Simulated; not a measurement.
## Computed paths: interstitial H in wurtzite AlN strained by -1.5 % along x and y, z held, charge state +1

Consider interstitial H in wurtzite AlN strained by -1.5 % along x and y, z held, charge state +1. Calculation: PBE, PAW (plane waves to 420 eV).

72-site cell at the strained lattice (strain from the relaxed PBE one, atoms relaxed), a 2×2×2 k-point mesh shifted by half a step along c, smearing 0.01 eV, spin-restricted, no finite-size correction. No zero-point or tunnelling terms. The charge state is imposed; whether it is stable for some Fermi level was not computed. Sites that were not tried may lie lower.

| Route | Start site over the lowest site run (eV) | Hop (Å) | Forward barrier (eV) | Backward barrier (eV) | Neighbours at the start | Neighbours at the saddle | Saddle order |
|---|---|---|---|---|---|---|---|
| several atoms move together, H the farthest | 0.02 | 1.17 | 0.10 | 0.12 | 2 Al at 1.98, Al at 2.06; N at 1.04 Å | Al at 1.90, Al at 2.11, Al at 2.12; N at 1.03 Å | not checked, on a symmetry element |
| several atoms move together, H the farthest | 0.00 | 1.88 | 0.77 | 0.56 | Al at 1.96; N at 1.02 Å | Al at 1.69, Al at 1.96; N at 1.37, N at 1.40 Å | not checked, on a symmetry element |

Paths come from nudged elastic bands with a climbing image. Of the routes that converged and passed our checks, the lowest saddle point lies 0.12 eV above the lowest of the sites run (several atoms move together, H the farthest); other sites, such as split forms, and other routes may lie lower. A band can be held on a symmetry element, so unchecked saddle points there may be too high. A further band (one H atom jumps by itself, 3.07 Å) gave 0.46 eV forward on its own sampling, 0.67 eV above the lowest site run, but the program raised a warning about an end point of the band, so it is not taken as a result.
